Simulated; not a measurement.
Consider the following.

```
CELL_PARAMETERS angstrom
      4.38503     0.00000     0.00000
      0.00000     4.38503     0.00000
      0.00000     0.00000     4.38503
ATOMIC_POSITIONS crystal
  K  0.00000 0.00000 0.00000
  Cd 0.50000 0.50000 0.50000
  F  0.00000 0.50000 0.50000
  F  0.50000 0.00000 0.50000
  F  0.50000 0.50000 0.00000
```

Calculation: PBEsol, rigid bands (plane waves, PAW, scalar-relativistic). Cell: cell and atoms relaxed with PBEsol.

Task: Predict the electron conductivity mass (n e² τ/σ) at 300 K, by direction if it differs.

Result: 0.45 mₑ.

Task: Predict the hole conductivity mass (n e² τ/σ) at 300 K, by direction if it differs.

Result: 1.03 mₑ.

Task: And the band gap?

Result: 2.96 eV at this level; semilocal functionals usually fall short of the measured gap.

Rigid bands, one relaxation time for all states, no polarons. Spin-orbit coupling is left out; where it splits the top of the valence band it changes the hole mass and lowers the gap by about a third of the splitting.

Computed structure with no diffraction record at hand here (it may be known, metastable or hypothetical): KCdF3 (Pm-3m).
